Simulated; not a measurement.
Surface: Si(100) 2x1 dimer surface, one row of 4 dimers, 5 layers, bottom layer H-capped and fixed, every top atom capped by H; cell 7.7 x 15.3 Å; about 5 Å thick over its heavy atoms, 24 atoms held; the lower dihydride is canted and the layers over it are shifted sideways by a few tenths of an Å, alike in all states. Method: PBE-D3(BJ) (plane waves to 420 eV, PAW). k mesh 2 x 1 x 1. Some slab states, those with an expected open shell, are spin-polarised and the others are not. Results hold for this slab, coverage and mesh. Energies are static: no zero-point or thermal part. Relaxed states are local minima reached from one prepared geometry each.

One SiH3 a cell is brought to Si(100)-2x1:H. Relaxed result near the molecule:

```
atom    x (Å)  y (Å)  z (Å)
------  -----  -----  -----
Si(1)   9.403  4.351  7.582
Si(3)   4.101  4.441  7.590
Si(5)   8.562  6.389  6.653
H(30)   8.933  4.164  8.996
H(31)   4.560  4.389  9.014
Si(32)  9.397  8.424  7.587
Si(34)  4.097  8.339  7.594
H(60)   4.556  8.362  9.019
H(61)   8.931  8.583  9.005
Si(d0)  7.417  6.381  8.853
H(d1)   6.575  7.604  9.020
H(d2)   6.572  5.159  9.020
H(d3)   8.476  6.381  9.905
```

Q: What is the adsorption energy against the free SiH3 and the slab before, and how much of it is dispersion?

A: -0.56 eV (negative: bound); the D3 term gives -0.43 eV of it, the free SiH3 being spin-polarised. Bonds to the surface: Si(5)-Si(d0) 2.48 Å.
